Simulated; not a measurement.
Consider this model of tetragonal PbTiO3. The frame is taken from a snapshot of dynamics held at 700 K (mean kinetic temperature of the stretch 750 K), run with the CHGNet potential and a short-range wall. The name is that of the starting crystal, which the dynamics can distort; the cell is held at a set size, which can lie a per cent or two off the relaxed lattice, and any defect was built in by hand and is neutral. The stretch lasted under a few ps.

```
CELL_PARAMETERS angstrom
      7.63758     0.00000     0.00000
      0.00000     7.63758     0.00000
      0.00000     0.00000     9.51167
ATOMIC_POSITIONS crystal
  Pb 0.02209 0.99704 0.47778
  Ti 0.26183 0.28560 0.23327
  O  0.26443 0.29176 0.03670
  O  0.01193 0.25472 0.29095
  O  0.25023 0.04113 0.26151
  Pb 0.97799 0.97584 0.98915
  Ti 0.22502 0.25658 0.79091
  O  0.24507 0.25265 0.60067
  O  0.97010 0.24882 0.83954
  O  0.23480 0.00726 0.80760
  Pb 0.03576 0.44700 0.53098
  Ti 0.26829 0.78100 0.25436
  O  0.28189 0.75077 0.05517
  O  0.02137 0.80901 0.28491
  O  0.23785 0.51848 0.29954
  Pb 0.99316 0.49927 0.99635
  Ti 0.23033 0.74991 0.78404
  O  0.19977 0.73361 0.60318
  O  0.98728 0.74938 0.83578
  O  0.25801 0.50955 0.82424
  Pb 0.49704 0.01654 0.47547
  Ti 0.77471 0.25253 0.26820
  O  0.74397 0.24605 0.08219
  O  0.50110 0.30588 0.32148
  O  0.73071 0.99851 0.32745
  Pb 0.48432 0.00705 0.97589
  Ti 0.73198 0.22640 0.76434
  O  0.75130 0.23384 0.55372
  O  0.49199 0.24400 0.82361
  O  0.75082 0.99272 0.81058
  Pb 0.49055 0.51473 0.48433
  Ti 0.77256 0.74088 0.27048
  O  0.78061 0.74514 0.08958
  O  0.50431 0.75248 0.31614
  O  0.76348 0.49762 0.31309
  Pb 0.49542 0.52086 0.98773
  Ti 0.74597 0.74334 0.73787
  O  0.78328 0.75492 0.56011
  O  0.51594 0.75629 0.81756
  O  0.75263 0.48627 0.80291
```

Computed with PBE, scalar-relativistic without spin-orbit coupling (plane waves to 420 eV, PAW). Sampling: a 2×2×2 Γ-centred mesh; Fermi-Dirac width 0.02 eV; no spin polarisation.

**Question.** What static pressure (without the ions' kinetic part) does the frame have on this sampling and cutoff?

**Answer.** 15.8 kbar

**Question.** Give the DFT forces beside those of the CHGNet potential, and the mean absolute difference of the components.

**Answer.** 
```csv
atom,Fx,Fy,Fz,Fx CHGNet,Fy CHGNet,Fz CHGNet
Pb1,-0.85,-0.07,0.13,-0.58,-0.12,-0.01
Ti2,0.24,-0.18,-0.96,0.24,-0.19,-0.77
O3,-0.23,-0.49,1.70,-0.25,-0.26,1.35
O4,0.67,0.08,0.61,0.71,0.15,0.47
O5,1.84,-1.34,0.78,1.58,-1.22,0.61
Pb6,0.03,0.96,1.11,-0.01,0.75,0.79
Ti7,0.82,-0.75,-0.07,0.63,-0.49,0.24
O8,-0.16,0.30,0.23,-0.24,0.44,0.02
O9,1.79,0.08,-0.83,1.39,-0.14,-0.52
O10,0.17,-0.40,0.70,0.08,-0.28,0.60
Pb11,-1.26,1.11,-0.93,-0.83,0.73,-0.74
Ti12,-0.59,-0.93,-3.20,-0.46,-0.75,-2.62
O13,-0.60,0.45,1.91,-0.41,0.35,1.60
O14,-0.27,-1.07,0.69,-0.42,-0.91,0.63
O15,-0.23,0.81,0.47,-0.24,0.90,0.46
Pb16,-0.87,-0.24,0.27,-0.67,-0.25,0.10
Ti17,0.57,0.56,-0.95,0.65,0.47,-0.29
O18,0.38,0.10,-0.69,0.29,-0.03,-0.92
O19,-0.13,-0.50,-0.73,-0.26,-0.36,-0.52
O20,-0.69,-0.58,-0.28,-0.53,-0.46,-0.16
Pb21,0.82,0.76,-0.10,0.69,0.55,-0.12
Ti22,-1.84,-0.25,-1.08,-1.81,-0.13,-0.57
O23,0.25,-0.09,0.84,0.19,-0.10,0.54
O24,-0.95,-1.83,-0.45,-0.88,-1.59,-0.47
O25,0.58,0.63,-0.18,0.52,0.54,-0.23
Pb26,0.42,-0.19,0.84,0.33,-0.16,0.60
Ti27,0.10,2.23,-2.38,0.14,2.02,-2.08
O28,-0.17,-0.17,2.49,-0.07,-0.18,2.03
O29,0.44,0.11,-0.71,0.34,-0.03,-0.60
O30,0.05,-0.41,-0.27,0.05,-0.61,-0.19
Pb31,0.64,-0.24,-0.02,0.31,-0.12,-0.05
Ti32,-0.07,0.34,0.53,-0.07,0.33,0.80
O33,-0.70,0.02,-0.48,-0.58,-0.06,-0.65
O34,-0.57,0.09,0.14,-0.25,0.13,0.09
O35,0.52,1.45,0.33,0.58,1.30,0.28
Pb36,1.02,-0.41,0.16,0.71,-0.34,0.11
Ti37,0.35,-1.15,2.87,0.35,-0.93,2.86
O38,-0.33,0.10,-0.84,-0.12,-0.04,-1.26
O39,-0.97,0.04,-0.95,-0.93,0.03,-0.81
O40,-0.22,1.07,-0.71,-0.19,1.03,-0.57
```
(forces in eV/Å)
Mean absolute difference 0.152 eV/Å against an r.m.s. DFT component of 0.90 eV/Å.
